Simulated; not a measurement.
**What pressure 4.2 GPa does to MoSe2**

Start from MoSe2 in the 2H-MoS2 type structure (space group P6_3/mmc, No. 194; a = 3.305 Å, c = 13.096 Å; layered, stacked along the Cartesian z axis).

Perturbation: a hydrostatic pressure of 4.2 GPa.

The values are results of Kohn–Sham DFT with the r2SCAN+rVV10 functional, run with PAW and 500 eV plane waves, no spin-orbit coupling, not measurements. Settings: 11×11×3 k-points, 0.05 eV Fermi–Dirac smearing.

| quantity | base | changed | shift |
|---|---|---|---|
| volume per atom | 20.65 Å³ | 19.19 Å³ | -1.466 Å³ |
| c/a ratio | 3.962 | 3.826 | -0.136 |
| shortest interatomic distance | 2.528 Å | 2.511 Å | -0.0161 Å |
| enthalpy H = E + PV relative to the base's energy | – | +0.52 eV/atom | – |
| band gap | 0.98 eV | 0.73 eV | -0.25 eV |
| gap character | indirect, Γ → k = (0.182, 0.182, 0) in the run's primitive reciprocal basis | indirect, Γ → k = (0.182, 0.182, 0) in the run's primitive reciprocal basis | – |
| smallest direct gap | 1.49 eV | 1.57 eV | +0.08 eV |
| mean gap deformation potential ΔEg/Δln V | – | +3.4 eV | – |
| width of the top valence band | 1.38 eV | 1.57 eV | +0.19 eV |
| hole mass | 1.2 mₑ along c, 0.83 mₑ across (at Γ) | 1.6 mₑ along c, 0.62 mₑ across (at Γ) | – |
| valence-band top at Γ (three highest levels, from the VBM) | 0.00, -0.98, -1.03 eV | 0.00, -0.70, -1.34 eV | – |

Final structure:

```
MoSe2
1.0
    3.26307     0.00000     0.00000
   -1.63153     2.82590     0.00000
    0.00000     0.00000    12.48400
Mo Se
2 4
Cartesian
  0.00000   1.88393   3.12100
  1.63153   0.94197   9.36300
  0.00000   1.88393   7.70215
  1.63153   0.94197   1.46015
  1.63153   0.94197   4.78185
  0.00000   1.88393  11.02385
```

Load acts through the strain it causes; cell and atoms are relaxed under it. Effective masses come from finite differences of ±0.01 Å⁻¹. Whether these cells are dynamically stable was not tested.
